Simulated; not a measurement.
## BaTe: response to strain

Consider BaTe in the rock salt structure (space group Fm-3m, No. 225; a = 6.941 Å). Axes: x, y, z lie along the cube axes.

Strains are applied to the cell and any free atomic positions relax; under biaxial strain the out-of-plane vector relaxes too.

Level of theory: PBEsol, without spin-orbit coupling.

| biaxial strain, plane normal [001], relaxed out of plane (%) | band gap (eV) |
|---|---|
| -3 | 1.30 |
| -2.5 | 1.33 |
| -2 | 1.35 |
| -1.5 | 1.38 |
| -1 | ? |
| -0.5 | 1.44 |
| 0 | 1.46 |

Problem. Fit E_g = E₀ + Dε (ε in %) to the rows shown and predict the withheld row.

Solution. Least squares on the printed values gives E₀ = 1.46 eV, D = 54.2 meV per % of strain (largest residual 0.00 eV); this predicts 1.41 eV, and the run gives 1.41 eV, in agreement.

With Te present, leaving out spin-orbit coupling can change the band edges. No phonon test of stability was made.
